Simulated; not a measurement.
Defect migration in monoclinic ZrO2 strained by +1.5 % along x and y, z held: interstitial H, charge state -1. The step: one H atom jumps by itself; the atom moves 2.02 Å along (-0.33, 0.11, -0.23) of the unit cell; the moving atom starts with neighbours O at 2.17, O at 2.19, O at 2.21, O at 2.28; Zr at 2.02, Zr at 2.04, Zr at 2.45 Å and ends with O at 0.98, O at 2.10 Å. DFT values are from the program (plane-wave PAW, 420 eV unless said) in a cell of 96 host sites, spin-restricted, static, with no finite-size correction. The charge state is imposed; whether it is stable for some Fermi level was not computed. Sites that were not tried may lie lower. At one site or more, about 1.0 electron(s) of the cell lie at energies of the host's conduction band, so they may not be on the defect. For the PBE band: the saddle point's order was not checked.

| Level | Forward barrier (eV) | Cost of the band or of the saddle's single point |
|---|---|---|
| PBE, the Γ point alone, band relaxed | 2.28 | very roughly 23 core-minutes |
| PBE, a 2×2×2 k-point mesh shifted by half a step, same geometries | 2.35 | about 5 core-minutes (a rough figure) |

The program is a quantum-chemistry and plane-wave code.
